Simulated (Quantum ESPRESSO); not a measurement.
One base run on MgSnP₂ (I-42d, 8 atoms in the cell) and variants with one or more settings moved

```xyz
8
Lattice="2.9502 -2.9502 5.7438 2.9502 2.9502 5.7438 -2.9502 -2.9502 5.7438" Properties=species:S:1:pos:R:3 pbc="T T T"
Mg     0.0000     2.9502     2.8719
Mg     0.0000     0.0000     5.7438
Sn    -2.9502     0.0000     2.8719
Sn     0.0000     0.0000     0.0000
P     -1.4489     1.4751    -1.4359
P     -4.4254     1.4489     1.4359
P     -1.5013     1.4751     4.3078
P      1.4751     1.5013     7.1797
```

Base run A: Quantum ESPRESSO with LDA (PZ), GBRV 1.5 ultrasoft (LDA) pseudopotentials, self-consistent single point.

Its settings: ecutwfc = 40 Ry; ecutrho = 200 Ry; occupations = smearing; smearing = gaussian; degauss = 0.000734986 Ry; potentials = {Mg: mg_lda_v1.4.uspp.F.UPF, Sn: sn_lda_v1.4.uspp.F.UPF, P: p_lda_v1.5.uspp.F.UPF}; K_POINTS = automatic 4 4 4 0 0 0; conv_thr = 1e-09 Ry; mixing_beta = 0.7.

The starting cell comes from a database of computed structures (which also holds hypothetical and non-ambient phases and stackings), without a prior relaxation at this level.

ΔF is the free energy per atom less that of run A. A dash stands where there is no value to compare (another energy zero or no entropy term, no result, no spin, no clean gap, or a mesh too coarse for one). Absolute energies have different zeros for different potentials, functionals, Hubbard and dispersion terms and are not compared across them.

Run A gave: pressure (GPa) -1.89; largest force (eV/Å) 0.041; gap on the mesh (eV) 1.125; k-points 13.

Runs:
- B: nosym: default → true
- C: nbnd: default → 36
- D: ecutwfc: 40 Ry → 85 Ry; ecutrho: 200 Ry → default; pseudopotentials: {Mg: mg_lda_v1.4.uspp.F.UPF, Sn: sn_lda_v1.4.uspp.F.UPF, P: p_lda_v1.5.uspp.F.UPF} → {Mg: Mg.upf, Sn: Sn.upf, P: P.upf} (PseudoDojo fully relativistic norm-conserving, made for PBE and so not consistent with LDA); input_dft: default → pz
- E: K_POINTS: automatic 4 4 4 0 0 0 → automatic 2 2 2 0 0 0
- F: lattice scaled by 1.015
- G: mixing_beta: 0.7 → 0.05
- H: tqr: default → true
- I: mixing_beta: 0.7 → 0.5; mixing_mode: default → local-TF

Task: What does run E change against A?

Result: The free energy rises by 26.6 meV/atom, the pressure moves little (-1.89 to -1.95 GPa), the largest force goes from 0.041 to 0.007 eV/Å and the gap on the mesh goes from 1.125 to 1.109 eV.

| run | ΔF (meV/atom) | pressure (GPa) | largest force (eV/Å) | gap on the mesh (eV) | k-points |
|---|---|---|---|---|---|
| A | 0.00 | -1.89 | 0.041 | 1.125 | 13 |
| B | 0.00 | -1.89 | 0.041 | 1.125 | 36 |
| C | 0.00 | -1.89 | 0.041 | 1.125 | 13 |
| D | – | -1.14 | 0.081 | 1.102 | 13 |
| E | 26.6 | -1.95 | 0.007 | 1.109 | 4 |
| F | 21.9 | -4.23 | 0.069 | 0.892 | 13 |
| G | 0.00 | -1.88 | 0.041 | 1.125 | 13 |
| H | -0.03 | -4.26 | 0.040 | 1.125 | 13 |
| I | 0.00 | -1.90 | 0.041 | 1.125 | 13 |

The pressure of run H is a numerical artefact of treating the augmentation charges in real space (tqr) at this cutoff: the crystal is the same, and its energy and forces barely move.
